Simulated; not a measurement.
# HgTe under a change: tensor shear ε_xy = +1.71 %

The reference is HgTe in the zinc blende structure (space group F-43m, No. 216; a = 6.651 Å). Axes: x, y, z lie along the cube axes.

One thing is altered: a pure shear with ε_xy = ε_yx = 0.0171; the atoms relax in the strained cell.

All numbers come from PBE, without spin-orbit coupling. Settings: 12×12×12 k-points, 0.05 eV Fermi–Dirac smearing.

The volume per atom stays essentially unchanged (36.77 Å³ against 36.76 Å³) and the space group changes from F-43m (No. 216) to Imm2 (No. 44). The shortest interatomic distance falls by 0.007 Å, from 2.880 Å to 2.873 Å and the energy rises by 2.6 meV/atom. The band gap remains zero and the valley order (the lowest conduction-band minima on the path, energy above the VBM, named in the base's zone) is Γ 0.01 eV; L along [1-1-1] 0.53 eV; L along [111] 0.77 eV. The largest internal atomic displacement amounts to 0.022 Å and the stress (xx, yy, zz, yz, xz, xy; compression positive) amounts to (0.0, 0.0, 0.0, 0.0, 0.0, -0.7) GPa (rough).

Final structure:

```xyz
2
Lattice="0.0569 3.3253 3.3253 3.3253 0.0569 3.3253 3.3822 3.3822 0.0000" Properties=species:S:1:pos:R:3 pbc="T T T"
Hg     0.0000     0.0000     0.0221
Te     1.6911     1.6911     1.6406
```

Cost of the whole job for the changed cell (relaxation, final SCF and bands): roughly 2.7 core-minutes.

Without a gap, meshes like the base's 12×12×12 leave anisotropic stresses uncertain by several tenths of a GPa, and small strain energies with them. With Hg and Te present, leaving out spin-orbit coupling can change the band edges. Stability against distortions was not tested. All final runs are without spin polarisation. Gaps under 0.05 eV, about the width of the smearing, are given as zero. The zero or small gap of HgTe can change with the level of theory.
